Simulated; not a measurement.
**(Al,Ga,In)As: Al9Ga4In3As16**

A 32-atom cell of (Al,Ga,In)As started in the zinc blende structure, site fractions Al 0.562, Ga 0.250, In 0.188, short-range order -0.07 among the nearest mixed sites of the first mixed sublattice (0 is random, a negative value favours unlike neighbours), space group P1 at the end.

The mixing enthalpy is taken against the end members in the zinc blende type, relaxed in the same cell and mesh.

Method: PBE (plane waves to 420 eV, PAW). No spin–orbit coupling; PBE gaps are too small against experiment. Its k-point mesh 3×3×3, Fermi–Dirac width 0.01 eV.

* **volume per atom**: 24.56 Å³
* **Al–As bonds (within 1.22 times the sum of covalent radii)**: 2.487 Å on average, from 2.459 to 2.517 (36)
* **As–Ga bonds (within 1.22 times the sum of covalent radii)**: 2.500 Å on average, from 2.471 to 2.530 (16)
* **As–In bonds (within 1.22 times the sum of covalent radii)**: 2.639 Å on average, from 2.630 to 2.647 (12)
* **mixing enthalpy per site of the mixed sublattice**: 22 meV
* **departure of the mean lattice parameter from Vegard's line**: under 0.15 %, inside the noise of the relaxations
* **PBE gap over the mesh and listed points off it**: 0.82 eV

```
CELL_PARAMETERS angstrom
     -5.80935     5.81724     5.81147
      5.81013    -5.81820     5.81321
      5.80985     5.81869    -5.81243
ATOMIC_POSITIONS crystal
  Ga 0.00073 0.25266 0.74710
  Al 0.00010 0.50392 0.50370
  Al 0.99963 0.74664 0.25210
  Al 0.25173 0.00015 0.74782
  In 0.99966 0.99548 0.99576
  Al 0.25744 0.25245 0.50915
  In 0.25178 0.50439 0.25242
  Al 0.49688 0.74947 0.74837
  Ga 0.24723 0.74732 0.99554
  Al 0.49997 0.00352 0.50364
  Ga 0.50312 0.25156 0.25301
  Al 0.74831 0.49634 0.74868
  Al 0.50013 0.49595 0.99586
  Ga 0.75263 0.74837 0.49979
  In 0.74832 0.00003 0.25190
  Al 0.74301 0.25167 0.99545
  As 0.25289 0.49998 0.98909
  As 0.24898 0.75210 0.74818
  As 0.24961 0.99836 0.50017
  As 0.49528 0.24794 0.99802
  As 0.26148 0.25075 0.26459
  As 0.50467 0.50359 0.75259
  As 0.51444 0.76545 0.51345
  As 0.73699 0.00190 0.98772
  As 0.48606 0.99819 0.25100
  As 0.74953 0.25064 0.74866
  As 0.75182 0.50012 0.50400
  As 0.99673 0.73303 0.99922
  As 0.74800 0.73580 0.24687
  As 0.00325 0.00167 0.73665
  As 0.01412 0.26422 0.50939
  As 0.98550 0.49633 0.25014
```
